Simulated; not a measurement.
The starting structures come from a database of crystals and need not be the phases stable at ambient conditions.

By PBEsol, the system below comes out a metal.

Number of open channels of spin up (imposed ferromagnetic order) at the Fermi level over the two-dimensional zone of MnNi3 (Pm-3m, Cu3Au type, not sure to be the ambient phase, 4 atoms a cell, 11.1 Å³ an atom, -6 GPa at this level), current along the normal of (111), in fractions of the in-plane reciprocal vectors; no spin-orbit coupling.

All values below come from PBEsol (plane waves, PAW).

```
|200222222220022226226222|
|202222292222202226222622|
|222222288222222226222262|
|222222264622222226222226|
|422222222222222224222222|
|222222222222222222222222|
|429862242222422689246666|
|222842222424222248222222|
|222262224244242226222222|
|222222222446442222222222|
|202222224466664422222202|
|202222242246864224222220|
|220222222446666442222220|
|222222222224464422222222|
|222222262224244242226222|
|222222284222242422224822|
|466664298622422224226892|
|222222222222222222222222|
|422222242222222222222222|
|262222262222222646222222|
|226222262222222288222222|
|222622262220222229222220|
|222262262222002222222200|
|222224242222222224242222|
```
Scale: ten equal steps from 2 (start of '0') to 7 (end of '9'), in the order '0123456789'; x runs from -0.500 to 0.458, y from -0.500 (bottom) to 0.458 (top).

Q: The cell's area is 21.75 Å². Estimate the mean number of channels and the conductance per area of one spin.

A: Mean 3.34 channels, 0 % of the zone closed; G/A = 3.874 × 10⁻⁵ S × 3.34 / 21.75 Å² = 0.59 × 10¹⁵ S/m².
